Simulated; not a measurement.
**Refining one setting for MoSe₂ (P6_3/mmc, 6 atoms in the cell)**

```yaml
crystal:
  lattice:
    - [3.31806, 0.00000, 0.00000]
    - [-1.65903, 2.87352, 0.00000]
    - [0.00000, 0.00000, 13.86351]
  atoms:
    - { symbol: Mo, position: [0.00000, 0.00000, 0.25000] }
    - { symbol: Mo, position: [0.00000, 0.00000, 0.75000] }
    - { symbol: Se, position: [0.33333, 0.66667, 0.36895] }
    - { symbol: Se, position: [0.66667, 0.33333, 0.63105] }
    - { symbol: Se, position: [0.66667, 0.33333, 0.86895] }
    - { symbol: Se, position: [0.33333, 0.66667, 0.13105] }
```

Computed with PBE, PAW files (plane waves).

The starting cell comes from a database of computed structures (which also holds hypothetical and non-ambient phases and stackings), without a prior relaxation at this level. Its lattice was rescaled by a random factor within 2.5 % of one. The layers are stacked with Mo directly above Mo (2Ha), not as in the usual 2Hc form of MoSe₂. Spin polarisation is off. The program's pressure includes its estimate of the finite-basis (Pulay) stress.

Held fixed: basis.ecutwfc = 420 eV; hamiltonian.xc = pbe; hamiltonian.pseudopotentials = {kind: paw} (the program's default PAW files); scf.occupations.method = fixed.

ΔF is the free energy per atom less that of the last row (28 28 6).

The series runs over kpoints.mp_grid.grid = 1 1 1; 2 2 1; 3 3 1; 4 4 1; 5 5 2; 6 6 2; 8 8 2; 9 9 2; 11 11 3; 13 13 3; 15 15 4; 18 18 4; 22 22 5; 28 28 6.

**Question.** From which setting on does the energy stay within 1 meV/atom of the last one?

**Answer.** From kpoints.mp_grid.grid = 5 5 2 on; the one before it is off by 16 meV/atom.

**Question.** From which setting on does the largest force stay within 0.01 eV/Å of the last one?

**Answer.** From kpoints.mp_grid.grid = 5 5 2 on; the one before it is off by 0.016 eV/Å. The value it settles on is 0.301 eV/Å at this level of theory and with the other settings as held.

| kpoints.mp_grid.grid | ΔF (meV/atom) | pressure (GPa) | largest force (eV/Å) | k-points | iterations |
|---|---|---|---|---|---|
| 1 1 1 | 2946.6 | 16.62 | 2.811 | 1 | 11 |
| 2 2 1 | 289.0 | 3.77 | 0.603 | 2 | 10 |
| 3 3 1 | -16.4 | 1.60 | 0.108 | 3 | 10 |
| 4 4 1 | -16.1 | 1.71 | 0.285 | 4 | 10 |
| 5 5 2 | 0.33 | 1.95 | 0.303 | 10 | 10 |
| 6 6 2 | 0.23 | 1.92 | 0.306 | 14 | 10 |
| 8 8 2 | 0.09 | 1.93 | 0.301 | 20 | 10 |
| 9 9 2 | 0.03 | 1.92 | 0.301 | 24 | 10 |
| 11 11 3 | 0.00 | 1.92 | 0.301 | 32 | 10 |
| 13 13 3 | 0.00 | 1.92 | 0.301 | 42 | 10 |
| 15 15 4 | 0.00 | 1.92 | 0.301 | 81 | 10 |
| 18 18 4 | 0.00 | 1.92 | 0.301 | 111 | 10 |
| 22 22 5 | 0.00 | 1.92 | 0.301 | 156 | 10 |
| 28 28 6 | 0.00 | 1.92 | 0.301 | 320 | 10 |

Keys are those of the program.
